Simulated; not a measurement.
K interstitial in KCl (Fm-3m) (start: void with 4Cl4K nearest; 64-site cell, 2×2×2 shifted sampling), charge +1. Method: PBE, PAW (plane waves to 420 eV).

total energy of the defect cell: -85420.6295 eV
total energy of the perfect cell: -83879.2353 eV
μ(K) in bcc K, atoms added +1: -1537.7836 eV
Δμ(K), K-rich: 0.000 eV
valence-band maximum on the cell's zero: 0.593 eV
image correction with alignment: 0.426 eV
Fermi level above the maximum: 1.40 eV

### Question
Work out the formation energy.

### Answer
E_f = E(defect) − E(perfect) − Σ n μ + q (E_VBM + E_F) + E_corr = -1541.394 − (-1537.784) + (1.993) + (0.426) = -1.19 eV.
